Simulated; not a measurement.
```xyz
24
Lattice="4.2992 0.0000 0.0000 0.0000 6.0800 0.0000 0.0000 0.0000 25.2656" Properties=species:S:1:pos:R:3 pbc="T T T"
Ga     0.0000     0.1555     0.2165
As     2.1496     1.5025    -0.0932
Ga     2.1496     2.9831     1.9328
As     0.0000     4.4543     1.9742
Ga     0.0000    -0.0569     3.9827
As     2.1496     1.4143     3.9413
Ga     2.1496     3.1955     5.6991
As     0.0000     4.5425     6.0087
Cu     0.0000    -0.1402     7.8957
I      2.1496     1.5097     8.0852
Cu     2.1496     3.0688    10.2122
I      0.0000     4.5923    10.2177
Cu     0.0000     0.0248    12.3645
I      2.1496     1.5490    12.3659
Cu     2.1496     3.0700    14.5137
I      0.0000     4.5903    14.5180
Cu     0.0000     0.0300    16.6674
I      2.1496     1.5503    16.6631
Cu     2.1496     3.0648    18.8166
I      0.0000     4.5890    18.8152
Cu     0.0000     0.0288    20.9689
I      2.1496     1.5523    20.9634
Cu     2.1496     2.8998    23.2854
I      0.0000     4.5497    23.0958
```

Computed with PBE (plane waves to 420 eV, PAW). Spin–orbit coupling is left out; PBE gaps are too small against experiment; with elements this heavy it can move edges by tenths of an eV. Its k-point mesh 7×5×2, Fermi–Dirac width 0.01 eV.

Question: This cell holds two materials in layers. Name them, and give its gap.

Answer: A (110) superlattice of 4 layers of GaAs and 8 of CuI (both in the zinc blende type), in-plane lattice that of CuI; the cell holds Ga4As4Cu8I8.
| Item | Value |
|---|---|
| strain of bulk GaAs held on this lattice, in plane and along the normal | +5.82 %, then -2.12 % |
| PBE gap of the superlattice over the mesh and listed points off it | 0.05 eV |
| band offsets | not given, since the middle of a layer isn't like its bulk (the averaged potential bends, or planes rumple or pair) |
